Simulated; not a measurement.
# MgSe: stress against strain

MgSe (rock salt, Fm-3m, 20.230 Å³/atom at rest, cube axes along x, y and z) under a strain ε along a cube axis (axis z), the other axes held. PBEsol in a plane-wave DFT program (PAW, default set), 420 eV, 10×10×10 Γ-centred mesh, Fermi-Dirac smearing 0.05 eV; ions are relaxed within the symmetry of each cell. Stress is positive for a compressed cell.

Here s stands for strain and y for stress zz.

| strain (%) | stress zz (GPa) |
|---|---|
| -3.00 | ? |
| -1.50 | 2.08 |
| -1.00 | 1.35 |
| -0.50 | 0.65 |
| 0.00 | 0.00 |
| 0.50 | -0.61 |
| 1.00 | -1.19 |
| 1.50 | -1.74 |

Q: Using a straight line, estimate the missing y at s = -3.00 from the other rows, showing the fit.

A: Means: s 0, y 0.077. About the means, the sum of products is -8.9000 and the sum of squares of s is 7.0000; the slope is their ratio. Least squares gives y = 0.077 - 1.2714·s. Residuals (row less fit): 0.096, 0.002, -0.063, -0.077, -0.051, 0.004, 0.090; standard error 0.077 (degrees of freedom: 5). The slope gives the elastic constant C11 = 127 ± 3 GPa. At the withheld row, y = 0.077 - 1.2714 × (-3.0) = 3.891 GPa. The calculation gives 4.54 GPa, 0.649 GPa above the prediction (10.3 % of the range of y in the table). The row lies outside the fitted rows, so this is an extrapolation. From the scatter of the fitted rows alone, a prediction at this place has a standard error of 0.120 GPa, so the miss is 5.4 times that.

One order more, fitted to all 13 runs of the series, follows each within 0.02, so the miss is the next term of a smooth law. Rows are the converged runs of the series near zero and its far end; series whose fitted rows scatter by over a few per cent of the range, as at a crossing or softening among them, aren't shown in this form. Most that stay on the fit to the last digits aren't either.
